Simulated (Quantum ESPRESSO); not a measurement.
## Several settings converged on a single layer of WS2 in vacuum (P3m1, 3 atoms in the cell)

Pressures and volumes are those of the whole cell, vacuum included, so they are no properties of bulk WS2.

```
WS2
1.0
    3.16760     0.00000     0.00000
   -1.58380     2.74322     0.00000
    0.00000     0.00000    16.86583
W S
1 2
Direct
  0.00000   0.00000   0.00297
  0.33333   0.66667   0.90800
  0.33333   0.66667   0.09200
```

Base method: PBEsol, PseudoDojo standard norm-conserving (PBESOL) pseudopotentials (plane waves; Quantum ESPRESSO).

Base settings: ecutwfc = 75 Ry; occupations = fixed; potentials = {W: W.upf, S: S.upf}; K_POINTS = automatic 3 3 1 0 0 0; nbnd = 15; conv_thr = 1e-09 Ry; mixing_beta = 0.3.

The count of work is k-points × plane waves × bands × iterations; it is no time. 

**The plane-wave cutoff**

The second cell is the first with its lattice scaled by 0.98.

The mesh stays at the base's, so the ladder's end is converged at best in this setting alone.

Only quantities that move along the ladder and can be compared are tabulated; the gap is left out on so coarse a mesh.

| ecutwfc | free energy less the last step's (meV/atom) | energy of the compressed cell less the first (meV/atom) | pressure (GPa) | largest difference of a force vector from the last step's (eV/Å) | count of work / last |
|---|---|---|---|---|---|
| 26 Ry | 1542.10 | 35.62 | -10.85 | 0.117 | 0.041 |
| 30 Ry | 929.92 | 33.08 | -8.32 | 0.067 | 0.050 |
| 34 Ry | 516.77 | 35.93 | -5.97 | 0.060 | 0.057 |
| 41 Ry | 161.13 | 32.14 | -2.81 | 0.017 | 0.098 |
| 52 Ry | 16.21 | 32.06 | -0.58 | 0.010 | 0.14 |
| 68 Ry | 2.64 | 31.70 | -0.20 | 0.008 | 0.20 |
| 75 Ry | 2.01 | 31.59 | -0.21 | 0.005 | 0.20 |
| 180 Ry | 0.00 | 31.27 | -0.21 | 0.000 | 1.0 |

State of the energy of the compressed cell less the first at the end of the ladder: still drifting one way, by 0.42 meV/atom over the last two steps, so the last step is no safe reference.

State of the free energy at the end of the ladder: still drifting one way, by 2.6 meV/atom over the last two steps, so the last step is no safe reference.

At the lowest cutoff the pressure lies 10.6 GPa under the last step's, the usual sign of Pulay stress in an incomplete plane-wave basis.

**The cutoff for other potential files**

Level: DFT, PBEsol, plane waves, SSSP 1.1.2 efficiency (PBE) pseudopotentials.

In this ladder: pseudopotentials = {W: W_pbe_v1.2.uspp.F.UPF, S: s_pbe_v1.4.uspp.F.UPF}; input_dft = pbesol. Moved along: ecutrho.

The second cell is the first with its lattice scaled by 0.98.

The mesh stays at the base's, so the ladder's end is converged at best in this setting alone.

Only quantities that move along the ladder and can be compared are tabulated; the gap is left out on so coarse a mesh.

```csv
ecutwfc,free energy less the last step's (meV/atom),energy of the compressed cell less the first (meV/atom),pressure (GPa),largest difference of a force vector from the last step's (eV/Å),count of work / last
18 Ry,1324.91,0.33,-20.53,0.087,0.081
22 Ry,245.03,41.60,-4.56,0.073,0.13
28 Ry,73.69,35.77,-0.10,0.015,0.16
40 Ry,27.88,34.87,-0.42,0.003,0.40
60 Ry,2.77,35.04,-0.03,0.001,0.69
80 Ry,0.00,35.03,-0.05,0.000,1.0
```

Coarsest ecutwfc that holds the pressure within 0.5 GPa of the last step, with all finer ones: 28 Ry, at 0.16 of the last step's count of work; the step before is off by 4.5 GPa.

Coarsest ecutwfc that holds the free energy within 5 meV/atom: not settled: the last two steps still differ by 2.8 meV/atom, over half the tolerance, so the ladder does not show it.

Coarsest ecutwfc that holds the forces within 0.01 eV/Å of the last step, with all finer ones: 40 Ry, at 0.40 of the last step's count of work; the step before is off by 0.015 eV/Å.

At the lowest cutoff the pressure lies 20.5 GPa under the last step's, the usual sign of Pulay stress in an incomplete plane-wave basis.

**The relaxed cell against the cutoff**

On the single layer of WS₂ (P-6m2, 3 atoms in the cell): atoms on their sites. All of the cell may relax, the vacuum too.

In this ladder: calculation = vc-relax; tprnfor = default; tstress = default.

The mesh stays at the base's, so the ladder's end is converged at best in this setting alone.

Only quantities that move along the ladder and can be compared are tabulated; the gap is left out on so coarse a mesh.

```csv
ecutwfc,relaxed volume (Å³/atom),relaxation steps
38 Ry,24.900,23
52 Ry,29.536,36
75 Ry,48.589,4
112 Ry,48.587,4
150 Ry,48.594,4
```

From 75 Ry up the volume hardly changes with the cutoff, but it is no equilibrium volume of WS₂: it mostly reflects the vacuum that the cell started with, which almost no stress holds in place.

At the lowest cutoff the cell relaxes to a volume 49 % smaller than at the highest: the false stress of an incomplete basis shrinks a cell with vacuum far more than it would a bulk crystal. For a layer, hold the cell's height fixed and relax only in the plane.

On the base run: the starting cell comes from a database of computed structures (which also holds hypothetical and non-ambient phases and stackings), without a prior relaxation at this level. Its lattice was rescaled by up to half a per cent. One atom was moved a little off its site on purpose. In the base run, forces exceed 1 eV/Å.
